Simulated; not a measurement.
The reference is WC (space group P-6m2, No. 187; relaxed with 0.1 eV smearing).

```
CELL_PARAMETERS angstrom
      2.92246     0.00000     0.00000
     -1.46123     2.53092     0.00000
      0.00000     0.00000     2.84619
ATOMIC_POSITIONS crystal
  W  0.00000 0.00000 0.00000
  C  0.66667 0.33333 0.50000
```

Cartesian axes are those of the cell as printed.

Calculations: PBE, spin-orbit coupling left out.

Modification: the cell is stretched by 5.48 % along x with no lateral relaxation; the atoms relax in the strained cell.

### Question
Predict the stress tensor and what it implies for the stiffness.

### Answer
Stress of the strained cell less that of the base (GPa, compression positive):
```
  -31.5     0.0     0.0
    0.0   -11.0     0.0
    0.0     0.0    -8.1
```

Then −Δσ_ii/ε with ε = 0.0548 gives secant stiffness values (nonlinear terms included at this strain): C11 ≈ 576 GPa, C12 ≈ 201 GPa and C13 ≈ 147 GPa.

As a check, the harmonic strain energy −½ V₀ Δσ:ε is 57 meV/atom; the computed energy rise is 61 meV/atom.

No phonon test of stability was made. The final runs are not spin-polarised.
